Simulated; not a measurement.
Input:

End structure of a constructed model of the (111)A surface of zinc-blende GaP, from a spin-polarised start (in the relaxation 2 Ga–P bonds formed), Ga-terminated, 2x2 P adatom that started at T1 (atop Ga) and moved to a threefold hollow between Ga atoms (bottom of the slab: 3 H on 4 bottom sites):

```yaml
crystal:
  lattice:
    - [7.78845, 0.00000, 0.00000]
    - [-3.89423, 6.74500, 0.00000]
    - [0.00000, 0.00000, 30.50000]
  atoms:
    - { symbol: P, position: [0.00225, 0.99822, 0.31961] }
    - { symbol: P, position: [0.49598, 0.99822, 0.31961] }
    - { symbol: P, position: [0.00187, 0.50374, 0.31964] }
    - { symbol: P, position: [0.50024, 0.50048, 0.30542] }
    - { symbol: Ga, position: [0.34553, 0.19105, 0.34106] }
    - { symbol: Ga, position: [0.83317, 0.16634, 0.34127] }
    - { symbol: Ga, position: [0.34526, 0.65509, 0.34104] }
    - { symbol: Ga, position: [0.80983, 0.65509, 0.34104] }
    - { symbol: P, position: [0.33333, 0.16667, 0.41927] }
    - { symbol: P, position: [0.83333, 0.16667, 0.41927] }
    - { symbol: P, position: [0.33333, 0.66667, 0.41927] }
    - { symbol: P, position: [0.83333, 0.66667, 0.41927] }
    - { symbol: Ga, position: [0.16667, 0.33333, 0.44533] }
    - { symbol: Ga, position: [0.66667, 0.33333, 0.44533] }
    - { symbol: Ga, position: [0.16667, 0.83333, 0.44533] }
    - { symbol: Ga, position: [0.66667, 0.83333, 0.44533] }
    - { symbol: P, position: [0.17531, 0.33785, 0.52393] }
    - { symbol: P, position: [0.66254, 0.33785, 0.52393] }
    - { symbol: P, position: [0.16674, 0.83348, 0.52250] }
    - { symbol: P, position: [0.66265, 0.82531, 0.52393] }
    - { symbol: Ga, position: [0.99874, 0.00189, 0.54645] }
    - { symbol: Ga, position: [0.50315, 0.00189, 0.54645] }
    - { symbol: Ga, position: [0.99851, 0.49701, 0.54645] }
    - { symbol: Ga, position: [0.50028, 0.50056, 0.55938] }
    - { symbol: P, position: [0.00171, 0.99932, 0.62395] }
    - { symbol: P, position: [0.49761, 0.99932, 0.62395] }
    - { symbol: P, position: [0.00197, 0.50394, 0.62392] }
    - { symbol: P, position: [0.50035, 0.50070, 0.64496] }
    - { symbol: Ga, position: [0.31463, 0.12926, 0.66053] }
    - { symbol: Ga, position: [0.83391, 0.16781, 0.63141] }
    - { symbol: Ga, position: [0.31476, 0.68658, 0.66056] }
    - { symbol: Ga, position: [0.87182, 0.68658, 0.66056] }
    - { symbol: H, position: [0.99716, 0.00263, 0.27294] }
    - { symbol: H, position: [0.50546, 0.00263, 0.27294] }
    - { symbol: H, position: [0.99744, 0.49487, 0.27296] }
    - { symbol: P, position: [0.16706, 0.83411, 0.71047] }
```

Model: 36-atom slab, 14.2 Å thick at the start with caps and adatoms, 3x3x1 mesh, Fermi-Dirac 0.025 eV, dipole correction, 8 atoms held, the rest relaxed; start symmetry kept, larger cells not searched; spin-polarised from one start with parallel moments (other orders not tried), no spin-orbit, no U. The starting moment vanished. It is one candidate, not shown to be the stable structure of the face.

Q: Estimate the gap of the slab on its k-mesh that the program with PBE returns for this input.

A: 0.72 eV

Q: Predict the highest filled level below the top vacuum level from PBE.

A: 5.28 eV
